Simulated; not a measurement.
Band offset of AlAs/GaAs (001) on AlAs by the potential line-up, from a (001) superlattice of 7 double layers of AlAs and 5 of GaAs (both in the zinc blende type), in-plane lattice that of AlAs; the cell holds Al7As12Ga5. Offsets are the edge of GaAs less that of AlAs.

Values marked by level come from PBE (plane waves to 420 eV, PAW); HSE06 (plane waves to 420 eV, PAW). Geometries and values that name no level are of the first. Scalar-relativistic, without spin–orbit coupling; PBE gaps are too small against experiment. Its k-point mesh 8×8×1, Fermi–Dirac width 0.01 eV. HSE06 ran on meshes of its own (5×5×4); its edges and gaps are taken over the mesh and over extra points off it, mostly where PBE has its edges.

```tsv
quantity (eV)	AlAs	GaAs
valence edge over the bulk's mean potential (HSE06)	0.611	1.219
conduction edge over the same (HSE06)	2.743	2.251
```

In the superlattice the mean electrostatic potential energy in GaAs lies -0.109 eV against that in AlAs (PBE).

Work out the offsets and the type of alignment.

Valence: 1.219 − (0.611) + (-0.109) = +0.50 eV. Conduction: 2.251 − (2.743) + (-0.109) = -0.60 eV. The junction is type I (straddling).
